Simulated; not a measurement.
We consider YOBr (P4/nmm, No. 129, 6 atoms in the cell; start mp-768906), described by r²SCAN0 (PAW).

Numerical settings: plane-wave cutoff 520 eV, 6×6×4 k mesh (along the axes of the cell as run), Fermi–Dirac smearing 0.01 eV, scalar-relativistic PAW data made under PBE.

Cell (relaxed with PBE-D3(BJ)):

```cif
data_Br2O2Y2
_chemical_formula_sum 'Y2 Br2 O2'
_space_group_name_H-M_alt 'P4/nmm :1'
_space_group_IT_number 129
_space_group_name_Hall 'P 4ab 2ab -1ab'
_cell_length_a 3.83210
_cell_length_b 3.83210
_cell_length_c 8.19453
_cell_angle_alpha 90.000
_cell_angle_beta 90.000
_cell_angle_gamma 90.000
loop_
_space_group_symop_operation_xyz
  'x, y, z'
  '-y+1/2, x+1/2, z'
  '-x, -y, z'
  'y+1/2, -x+1/2, z'
  'x+1/2, -y+1/2, -z'
  '-y, -x, -z'
  '-x+1/2, y+1/2, -z'
  'y, x, -z'
  '-x+1/2, -y+1/2, -z'
  'y, -x, -z'
  'x+1/2, y+1/2, -z'
  '-y, x, -z'
  '-x, y, z'
  'y+1/2, x+1/2, z'
  'x, -y, z'
  '-y+1/2, -x+1/2, z'
loop_
_atom_site_label
_atom_site_type_symbol
_atom_site_symmetry_multiplicity
_atom_site_Wyckoff_symbol
_atom_site_fract_x
_atom_site_fract_y
_atom_site_fract_z
_atom_site_occupancy
Y1 Y 2 c 0.00000 0.50000 0.13809 1
Br1 Br 2 c 0.50000 0.00000 0.33748 1
O1 O 2 a 0.00000 0.00000 0.00000 1
```

Question: Predict the band gap.

Answer: 
band gap: 6.71 eV (on the SCF k mesh)

Note: cell and atoms aren't relaxed at this level (largest force component 0.32 eV/Å, pressure -0.3 GPa).

Spin–orbit coupling is not included.

Computed values are for the static lattice.

Computing time: about 14 core-minutes (a rough figure).

A start named mp-… is a Materials Project structure, which need not be a measured phase.
